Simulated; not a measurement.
Start of a relaxation of (SnTe)5/(NaI)9 rock salt (001) superlattice on SnTe:

```
CELL_PARAMETERS angstrom
      4.53255     0.00000     0.00000
      0.00000     4.53255     0.00000
      0.00000     0.00000    45.78800
ATOMIC_POSITIONS crystal
  Sn 0.00000 0.00000 0.00000
  Te 0.50000 0.50000 0.00000
  Sn 0.50000 0.50000 0.07000
  Te 0.00000 0.00000 0.07000
  Sn 0.00000 0.00000 0.13999
  Te 0.50000 0.50000 0.13999
  Sn 0.50000 0.50000 0.20999
  Te 0.00000 0.00000 0.20999
  Sn 0.00000 0.00000 0.27999
  Te 0.50000 0.50000 0.27999
  Na 0.50000 0.50000 0.35110
  I  0.00000 0.00000 0.35110
  Na 0.00000 0.00000 0.42332
  I  0.50000 0.50000 0.42332
  Na 0.50000 0.50000 0.49554
  I  0.00000 0.00000 0.49554
  Na 0.00000 0.00000 0.56777
  I  0.50000 0.50000 0.56777
  Na 0.50000 0.50000 0.63999
  I  0.00000 0.00000 0.63999
  Na 0.00000 0.00000 0.71222
  I  0.50000 0.50000 0.71222
  Na 0.50000 0.50000 0.78444
  I  0.00000 0.00000 0.78444
  Na 0.00000 0.00000 0.85667
  I  0.50000 0.50000 0.85667
  Na 0.50000 0.50000 0.92889
  I  0.00000 0.00000 0.92889
```

The numbers are results of PBE (plane waves to 420 eV, PAW), not measurements. Scalar-relativistic, without spin–orbit coupling. Its k-point mesh 7×7×1, Fermi–Dirac width 0.01 eV.

Held fixed: cell quantities a, b, angles; free forces relaxed under 0.02 eV/Å.

### Question
What does it relax into, and how much energy is released?

### Answer
The energy falls by 0.101 eV, and the end has space group P4/mmm, which the start had and the run cannot lower.

```
CELL_PARAMETERS angstrom
      4.53255     0.00000     0.00000
      0.00000     4.53255     0.00000
      0.00000     0.00000    45.97646
ATOMIC_POSITIONS crystal
  Sn 0.00000 0.00000 0.00317
  Te 0.50000 0.50000 0.00078
  Sn 0.50000 0.50000 0.06887
  Te 0.00000 0.00000 0.06994
  Sn 0.00000 0.00000 0.13999
  Te 0.50000 0.50000 0.13999
  Sn 0.50000 0.50000 0.21111
  Te 0.00000 0.00000 0.21005
  Sn 0.00000 0.00000 0.27682
  Te 0.50000 0.50000 0.27921
  Na 0.50000 0.50000 0.35216
  I  0.00000 0.00000 0.35321
  Na 0.00000 0.00000 0.42497
  I  0.50000 0.50000 0.42453
  Na 0.50000 0.50000 0.49631
  I  0.00000 0.00000 0.49647
  Na 0.00000 0.00000 0.56823
  I  0.50000 0.50000 0.56818
  Na 0.50000 0.50000 0.63999
  I  0.00000 0.00000 0.63999
  Na 0.00000 0.00000 0.71176
  I  0.50000 0.50000 0.71180
  Na 0.50000 0.50000 0.78367
  I  0.00000 0.00000 0.78352
  Na 0.00000 0.00000 0.85502
  I  0.50000 0.50000 0.85546
  Na 0.50000 0.50000 0.92782
  I  0.00000 0.00000 0.92677
```
